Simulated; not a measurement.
## A computed series for BeSe: pressure series

Take BeSe in the zinc blende structure (space group F-43m, No. 216; a = 5.129 Å) as the base.

Cell and atoms are relaxed at each pressure.

Method: PBEsol, PAW, 420 eV (no spin-orbit coupling).

```csv
pressure (GPa),band gap (eV)
-2,2.52
-1,2.49
0,2.47
0.9,2.44
2.1,2.41
4.5,?
9,2.24
15,2.11
```

Problem. Fit E_g = E₀ + αP + βP² to the rows shown and predict the withheld row.

Solution. Least squares on the printed values gives E₀ = 2.47 eV, α = -26.9 meV/GPa, β = 0.21 meV/GPa² (largest residual 0.00 eV); this predicts 2.35 eV, and the run gives 2.35 eV, in agreement.

Load acts through the strain it causes; cell and atoms are relaxed under it. No phonon test of stability was made. Competing high-pressure phases were not computed.
